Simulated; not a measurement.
We consider antifluorite Na₂O, described by PBE (PAW).

Total energies, extrapolated to zero smearing (they compare only within this program, potentials and cutoff; free atoms with spin allowed, lowest state found):

```json
[
 {"system": "antifluorite Na₂O, relaxed", "energy (eV/atom)": "-1180.4682"},
 {"system": "free Na atom", "energy (eV/atom)": "-1485.3346"},
 {"system": "free O atom", "energy (eV/atom)": "-561.8508"}
]
```

Problem. Work out the cohesive energy per atom.

Solution. E_coh = [2 × (-1485.3346) + 1 × (-561.8508)]/3 − (-1180.4682) = 2.96 eV/atom. The reference value is 3.05 ± 0.03 eV/atom (derived here from tabulated measurements, copied from a table, unchecked, brought to a static lattice with a Debye model, atoms in their spin–orbit ground levels; inputs from the CRC Handbook), a difference of -0.09 eV/atom.

The PAW data were made under PBE.

The program is a first-principles code.
